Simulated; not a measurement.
**MgI2, pressure series**

Base system: MgI2 in the CdI2 type structure (space group P-3m1, No. 164; a = 4.0597 Å, c = 6.5802 Å; layered, stacked along the Cartesian z axis).

Cell and atoms are relaxed at each pressure.

Method: PBEsol-D3(BJ), without spin-orbit coupling.

```json
[
 {"pressure (GPa)": "-1", "volume per atom (Å³/atom)": "33.228"},
 {"pressure (GPa)": "0", "volume per atom (Å³/atom)": "31.307"},
 {"pressure (GPa)": "0.3", "volume per atom (Å³/atom)": "30.906"},
 {"pressure (GPa)": "0.7", "volume per atom (Å³/atom)": "30.431"},
 {"pressure (GPa)": "1.5", "volume per atom (Å³/atom)": "29.626"},
 {"pressure (GPa)": "3", "volume per atom (Å³/atom)": "?"},
 {"pressure (GPa)": "5", "volume per atom (Å³/atom)": "27.218"},
 {"pressure (GPa)": "7.5", "volume per atom (Å³/atom)": "26.027"},
 {"pressure (GPa)": "10", "volume per atom (Å³/atom)": "25.070"}
]
```

Q: Fit the third-order Birch–Murnaghan form P(V) = (3B₀/2)[(V₀/V)^(7/3) − (V₀/V)^(5/3)]·[1 + (3/4)(B₀′ − 4)((V₀/V)^(2/3) − 1)] (squares taken in P) to the rows shown and predict the withheld row.

A: Least squares on the printed values gives V₀ = 31.359 Å³/atom, B₀ = 22.3 GPa, B₀′ = 6.4; this predicts 28.416 Å³/atom, and the run gives 28.436 Å³/atom, 0.020 higher.

Load acts through the strain it causes; cell and atoms are relaxed under it. No phonon test of stability was made. Competing high-pressure phases were not computed.
